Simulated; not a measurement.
We consider antifluorite Rb₂S, described by PBEsol (PAW).

Run with plane-wave cutoff 520 eV, 8×8×8 k mesh, Fermi–Dirac smearing 0.01 eV, scalar-relativistic PAW data made under PBE.

Cell (relaxed at this level):

```cif
data_Rb2S
_chemical_formula_sum 'Rb2 S1'
_space_group_name_H-M_alt 'P 1'
_space_group_IT_number 1
_cell_length_a 5.42610
_cell_length_b 5.42610
_cell_length_c 5.42610
_cell_angle_alpha 60.000
_cell_angle_beta 60.000
_cell_angle_gamma 60.000
loop_
_space_group_symop_operation_xyz
  'x, y, z'
loop_
_atom_site_label
_atom_site_type_symbol
_atom_site_fract_x
_atom_site_fract_y
_atom_site_fract_z
_atom_site_occupancy
Rb1 Rb 0.75000 0.75000 0.75000 1
Rb2 Rb 0.25000 0.25000 0.25000 1
S1 S 0.00000 0.00000 0.00000 1
```

### Question
Estimate the band gap and smallest direct gap on the k points sampled that the calculation returns.

### Answer

* **band gap**: 2.00 eV
* **smallest direct gap on the k points sampled**: 2.43 eV

Spin–orbit coupling is not included.

The computed numbers hold no vibrational or temperature effects.

It cost roughly 8 core-seconds of CPU time.
